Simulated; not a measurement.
The parent structure is PbI₂ in the CdI2 type structure (space group P-3m1, No. 164; a = 4.560 Å, c = 7.056 Å).

Computed with plane-wave PAW DFT at the r2SCAN+rVV10 level (unnamed code 500 eV), no SOC, earlier PAW set.

Before the change:

| Property | Result |
|---|---|
| Hole mass | 0.61, 1.1, 1.1 mₑ (at A) |
| Width of the top valence band | 0.92 eV |
| Band gap | 2.59 eV |
| Pressure | 0.00 GPa |

One thing is altered: every lattice vector is shortened by 2.47 %, atoms relaxed at fixed cell.

**Question.** What does the calculation give for the hole mass after the change?

**Answer.** The hole mass (principal values) goes from 0.61, 1.1, 1.1 mₑ (at A) to 0.46, 0.49, 0.49 mₑ (at A).

**Question.** Predict the new width of the top valence band.

**Answer.** The width of the top valence band increases by 0.39 eV to 1.31 eV.

**Question.** Estimate the effect on the band gap.

**Answer.** The band gap drops by 0.132 eV to 2.45 eV.

**Question.** Predict the new pressure.

**Answer.** The pressure (mean of the normal stresses, compression positive) goes from zero to 1.42 GPa.

Spin-orbit coupling, missing from the scalar runs, can matter with I and Pb. Only the compressed cell carries an imposed strain; the parent is relaxed. Effective masses come from finite differences of ±0.01 Å⁻¹. Stability against distortions was not tested.
